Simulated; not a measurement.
```yaml
crystal:
  lattice:
    - [16.00000, 0.00000, 0.00000]
    - [0.00000, 15.50000, 0.00000]
    - [0.00000, 0.00000, 2.63117]
  atoms:
    - { symbol: Re, position: [0.35810, 0.50000, 0.50000] }
    - { symbol: Re, position: [0.44535, 0.36359, 0.50000] }
    - { symbol: Re, position: [0.44535, 0.63641, 0.50000] }
    - { symbol: Re, position: [0.50657, 0.50000, 0.00000] }
    - { symbol: Re, position: [0.59607, 0.36484, 0.00000] }
    - { symbol: Re, position: [0.59607, 0.63516, 0.00000] }
    - { symbol: Re, position: [0.65244, 0.50000, 0.50000] }
```

All values below come from PBE (plane waves to 420 eV, PAW). Mesh 1×1×22. No spin polarisation, so a magnetic state wasn't tested. It repeats along c; a and b span vacuum. A model structure. It keeps the symmetry and period of its start, so it need not be a minimum against all distortions. Values not marked SOC lack spin–orbit coupling.

Task: Say what this body is, and give its properties.

Result: Bare Re wire along [11-20], 7 atoms a period. An idealised model, cut from the bulk lattice.
```
Property                                                                                                               Value
--------------------------------------------------------------------  ------------------------------------------------------
largest distance between nuclei across the axis                                                                       4.85 Å
energy over the bulk Re                                                                                       +1832 meV/atom
PBE gap                                                                                                 none (under 0.01 eV)
crossings of the Fermi level between Γ and the zone edge (49 points)  10, each for both spins (ideal conductance 10 × 2e²/h)
work function (PBE)                                                                                                  4.67 eV
```
